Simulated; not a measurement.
The reference is PbSe in the rock salt structure (space group Fm-3m, No. 225; a = 6.218 Å).

The values are results of PBE/PAW, no spin-orbit coupling, not measurements.

One change was made to it. Results:

```csv
quantity,base,after
width of the top valence band,2.92 eV,3.49 eV
band gap,0.43 eV,0.17 eV
electron mass,"0.15 mₑ along k, 0.12 mₑ across (at L)","0.065 mₑ along k, 0.12 mₑ across (at L)"
volume per atom,30.05 Å³,27.71 Å³
gap character,direct at L,direct at L
```

Problem. What was done to the base?
(A) pressure 2.1 GPa
(B) pressure 0.9 GPa
(C) pressure 4.5 GPa

Solution. C, pressure 4.5 GPa. For comparison, the band gap in the other runs: pressure 0.9 GPa gives 0.38 eV; pressure 2.1 GPa gives 0.30 eV.

Spin-orbit coupling, missing from the scalar runs, can matter with Pb. Load acts through the strain it causes; cell and atoms are relaxed under it. Masses are band curvatures over ±0.01 Å⁻¹ around the edge. Along k means along the line from Γ to the band edge. Stability against distortions was not tested. A zero or small gap of PbSe under pressure 4.5 GPa can be the functional's error rather than a property of the material.
